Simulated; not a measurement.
Step 1 of the relaxation of W vacancy + C interstitial in bcc W, charge 0: positions (Å) and forces (eV/Å). Level of theory: PBE, PAW (plane waves to 420 eV). 4×4×4 shifted k-points, no spin polarisation. The relaxation began from host sites. No random moves were made, so the site's symmetry is held. Other starts of this defect can end lower.

```
54
Lattice="9.5529 0.0000 0.0000 0.0000 9.5529 0.0000 0.0000 0.0000 9.5529" Properties=species:S:1:pos:R:3:forces:R:3 pbc="T T T"
W      1.5921     1.5921     1.5921   -0.8569   -0.8315   -0.8315
W      0.0000     0.0000     3.1843   -0.4618    0.0000    0.1193
W      1.5921     1.5921     4.7764    0.1452    0.1602    0.0000
W      0.0000     0.0000     6.3686   -0.4618    0.0000   -0.1193
W      1.5921     1.5921     7.9607   -0.8569   -0.8315    0.8315
W      0.0000     3.1843     0.0000   -0.4618    0.1193    0.0000
W      1.5921     4.7764     1.5921    0.1452    0.0000    0.1602
W      0.0000     3.1843     3.1843   -0.1301   -0.0666   -0.0666
W      1.5921     4.7764     4.7764   -0.0900    0.0000    0.0000
W      0.0000     3.1843     6.3686   -0.1301   -0.0666    0.0666
W      1.5921     4.7764     7.9607    0.1452    0.0000   -0.1602
W      0.0000     6.3686     0.0000   -0.4618   -0.1193    0.0000
W      1.5921     7.9607     1.5921   -0.8569    0.8315   -0.8315
W      0.0000     6.3686     3.1843   -0.1301    0.0666   -0.0666
W      1.5921     7.9607     4.7764    0.1452   -0.1602    0.0000
W      0.0000     6.3686     6.3686   -0.1301    0.0666    0.0666
W      1.5921     7.9607     7.9607   -0.8569    0.8315    0.8315
W      3.1843     0.0000     0.0000    3.7541    0.0000    0.0000
W      4.7764     1.5921     1.5921   -0.0268    0.1797    0.1797
W      3.1843     0.0000     3.1843    0.0769    0.0000   -0.0189
W      4.7764     1.5921     4.7764    0.0673   -0.0447    0.0000
W      3.1843     0.0000     6.3686    0.0769    0.0000    0.0189
W      4.7764     1.5921     7.9607   -0.0268    0.1797   -0.1797
W      3.1843     3.1843     0.0000    0.0769   -0.0189    0.0000
W      4.7764     4.7764     1.5921    0.0673    0.0000   -0.0447
W      3.1843     3.1843     3.1843    0.0176    0.0204    0.0204
W      4.7764     4.7764     4.7764   -0.0191    0.0000    0.0000
W      3.1843     3.1843     6.3686    0.0176    0.0204   -0.0204
W      4.7764     4.7764     7.9607    0.0673    0.0000    0.0447
W      3.1843     6.3686     0.0000    0.0769    0.0189    0.0000
W      4.7764     7.9607     1.5921   -0.0268   -0.1797    0.1797
W      3.1843     6.3686     3.1843    0.0176   -0.0204    0.0204
W      4.7764     7.9607     4.7764    0.0673    0.0447    0.0000
W      3.1843     6.3686     6.3686    0.0176   -0.0204   -0.0204
W      4.7764     7.9607     7.9607   -0.0268   -0.1797   -0.1797
W      6.3686     0.0000     0.0000    0.3680    0.0000    0.0000
W      7.9607     1.5921     1.5921    0.1575   -0.0931   -0.0931
W      6.3686     0.0000     3.1843    0.0000    0.0000   -0.1045
W      7.9607     1.5921     4.7764    0.0878    0.0124    0.0000
W      6.3686     0.0000     6.3686    0.0000    0.0000    0.1045
W      7.9607     1.5921     7.9607    0.1575   -0.0931    0.0931
W      6.3686     3.1843     0.0000    0.0000   -0.1045    0.0000
W      7.9607     4.7764     1.5921    0.0878    0.0000    0.0124
W      6.3686     3.1843     3.1843    0.0228   -0.1117   -0.1117
W      7.9607     4.7764     4.7764    0.1036    0.0000    0.0000
W      6.3686     3.1843     6.3686    0.0228   -0.1117    0.1117
W      7.9607     4.7764     7.9607    0.0878    0.0000   -0.0124
W      6.3686     6.3686     0.0000    0.0000    0.1045    0.0000
W      7.9607     7.9607     1.5921    0.1575    0.0931   -0.0931
W      6.3686     6.3686     3.1843    0.0228    0.1117   -0.1117
W      7.9607     7.9607     4.7764    0.0878   -0.0124    0.0000
W      6.3686     6.3686     6.3686    0.0228    0.1117    0.1117
W      7.9607     7.9607     7.9607    0.1575    0.0931    0.0931
C      1.1941     0.0000     0.0000   -0.5141    0.0000    0.0000
```

The cell's energy here lies 0.96 eV above the relaxed end, reached after 6 steps.
